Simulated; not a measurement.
PBE against r2SCAN: HfO2, tensor shear ε_xy = −0.89 %

Consider HfO$_{2}$ (space group P4_2/nmc, No. 137; a = 3.6044 Å, c = 5.2643 Å). Axes: x, y, z lie along a, b, c of the conventional cell.

(Cell as relaxed with PBE.)

Levels (PAW): PBE (420 eV, no spin-orbit coupling); r2SCAN (500 eV, no spin-orbit coupling).

Each level relaxes its own structure.

```tsv
base	PBE	r2SCAN
volume per atom	11.40 Å³	11.09 Å³
lattice parameter a	3.604 Å	3.577 Å
band gap	4.67 eV	5.27 eV
```

Now apply this change: tensor shear ε_xy = −0.89 % (engineering shear γ = -0.0178), atoms relaxed at fixed cell.

```json
[
 {"quantity": "band gap", "PBE": "4.64 eV", "r2SCAN": "5.23 eV"},
 {"quantity": "smallest direct gap", "PBE": "4.66 eV", "r2SCAN": "5.26 eV"},
 {"quantity": "shortest interatomic distance", "PBE": "2.070 Å", "r2SCAN": "2.059 Å"}
]
```

PBE's band gap lies 0.59 eV below r2SCAN's; PBE's smallest direct gap lies 0.594 eV below r2SCAN's; PBE's shortest interatomic distance lies 0.0104 Å above r2SCAN's (0.5 %). Neither level is exact; r2SCAN is the comparison here, not a measurement.

With Hf present, leaving out spin-orbit coupling can change the band edges. The cells carry an imposed strain or load. Whether these cells are dynamically stable was not tested. This is not the structure that HfO2 has at room temperature and ambient pressure.
